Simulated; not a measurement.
A self-consistent single point of Zn6Mo (I4mm, 7 atoms in the cell) with the unnamed code.

Method of the run: LDA (PW92), default PAW files made with PBE (plane waves; the unnamed code).

The change in words: lattice scaled by 0.98; basis.ecutwfc: 30.9 Ry → 14 Ry. Reference geometry:
```yaml
crystal:
  lattice:
    - [0.00000, 3.82516, 3.82516]
    - [3.82516, 0.00000, 3.82516]
    - [3.82516, 3.82516, 0.00000]
  atoms:
    - { symbol: Zn, position: [0.50000, 0.50000, 0.00000] }
    - { symbol: Zn, position: [0.00000, 0.00000, 0.50000] }
    - { symbol: Zn, position: [0.00000, 0.50000, 0.50000] }
    - { symbol: Zn, position: [0.50000, 0.00000, 0.00000] }
    - { symbol: Zn, position: [0.50000, 0.00000, 0.50000] }
    - { symbol: Zn, position: [0.00000, 0.50000, 0.00000] }
    - { symbol: Mo, position: [0.00654, 0.00654, 0.99346] }
```

Reference input (self-consistent single point, DFT, LDA (PW92), plane waves, default PAW files made with PBE): basis.ecutwfc = 30.9 Ry; kpoints.mp_grid.grid = 4 4 4; hamiltonian.xc = lda; hamiltonian.pseudopotentials = {kind: paw} (the program's default PAW files); scf.occupations.method = fermi_dirac; scf.occupations.width = 0.0073 Ry. This run's input differs from it in these lines:

Unnamed-code input:
```diff
@@ -2,5 +2,5 @@
   lattice:
-    - [0.000000, 3.825161, 3.825161]
-    - [3.825161, 0.000000, 3.825161]
-    - [3.825161, 3.825161, 0.000000]
+    - [0.000000, 3.748658, 3.748658]
+    - [3.748658, 0.000000, 3.748658]
+    - [3.748658, 3.748658, 0.000000]
   atoms:
@@ -14,3 +14,3 @@
 basis:
-  ecutwfc: 30.9 Ry
+  ecutwfc: 14.0 Ry
 kpoints:
```

Output, abridged:

```
SCF iter   1: F=—  HF=-24276.458775 eV  |F-HF|=—  |Δ(HF+E_count)|=         —  Δρ=1.39e-1  dr2=1.03e1  ethr=1.77e-3  ⟨swp⟩=9.3  Hψ=2824  notcnv=0  defer=4
all-band conjugate gradients solve this SCF's bands
preconditioner: auto → LDOS
SCF iter   2: F=—  HF=-24276.530234 eV  |F-HF|=—  |Δ(HF+E_count)|=   7.15e-2  Δρ=2.09e-1  dr2=2.56e1  ethr=1.77e-3  ⟨swp⟩=3.3  Hψ=2030  notcnv=0  defer=27
   [... lines left out ...]
SCF iter   6: F=—  HF=-24261.458961 eV  |F-HF|=—  |Δ(HF+E_count)|=   4.38e-3  Δρ=1.19e-4  dr2=1.15e-5  ethr=1.26e-5  ⟨swp⟩=2.0  Hψ=1086  notcnv=0  defer=27
SCF iter   7: F=—  HF=-24261.458957 eV  |F-HF|=—  |Δ(HF+E_count)|=   3.35e-6  Δρ=8.15e-5  dr2=4.63e-6  ethr=1.34e-8  ⟨swp⟩=2.2  Hψ=1199  notcnv=0  defer=27
SCF iter   8: F=—  HF=-24261.458956 eV  |F-HF|=—  |Δ(HF+E_count)|=   1.34e-6  Δρ=3.72e-5  dr2=9.69e-7  ethr=5.38e-9  ⟨swp⟩=2.0  Hψ=1125  notcnv=0  defer=27
SCF iter   9: F=-24261.458956 eV  HF=-24261.458956 eV  |F-HF|=5.96e-9  |Δ(HF+E_count)|=   3.61e-7  Δρ=3.07e-6  dr2=7.76e-9  ethr=1.16e-10  ⟨swp⟩=8.5  Hψ=3050  notcnv=0
SCF 1 converged in 9 iterations: F = -24261.458956 eV  dr2 = 7.76e-9
Free energy (F): -24261.458956 eV
Internal energy: -24261.351288 eV  (E = F + TS)
E sigma→0 (E₀):  -24261.405122 eV
Entropy (-TS):   -0.107668 eV (-15.381 meV/atom)
Fermi energy:    11.025509 eV
--- Forces (eV/Å), atoms counted from 1 ---
  atom   1  Zn    -0.00000000     0.00000000     0.05914189
  atom   2  Zn    -0.00000000    -0.00000000     0.05914189
  atom   3  Zn     0.00000000    -0.05231177     0.11699994
  atom   4  Zn     0.00000000     0.05231177     0.11699994
  atom   5  Zn    -0.05231177     0.00000000     0.11699994
  atom   6  Zn     0.05231177     0.00000000     0.11699994
  atom   7  Mo    -0.00000000     0.00000000    -0.58623949
--- Stress (GPa, compression-positive) ---
       -7.891196       0.000000       0.000000
        0.000000      -7.891196      -0.000000
        0.000000       0.000000      -7.782756
  P = ⅓ Tr σ = -7.8550 GPa (-78.550 kbar)
  The stress holds the Pulay correction. Without it, at fixed plane waves, as pw.x and ABINIT print it: P = -361.1913 GPa
```

The run converged in 9 iterations. Against the reference run the free energy rises by 8.43 eV/atom, the pressure goes from -6.87 to -7.86 GPa and the largest force moves little (0.582 to 0.586 eV/Å).

The starting cell comes from a database of computed structures (which also holds hypothetical and non-ambient phases and stackings), without a prior relaxation at this level. Its lattice was rescaled by up to half a per cent. One atom was moved a little off its site on purpose. For this run, on top of that: lattice scaled by 0.98. Spin polarisation is off. The unnamed code's pressure includes its estimate of the finite-basis (Pulay) stress. Without the estimate this run gives -361.19 GPa. The cutoff lies below the one recommended for these files, and the basis is far from converged: the rise in energy and the fall in pressure are errors of the small basis, not effects of the compression, which by itself would raise the pressure.
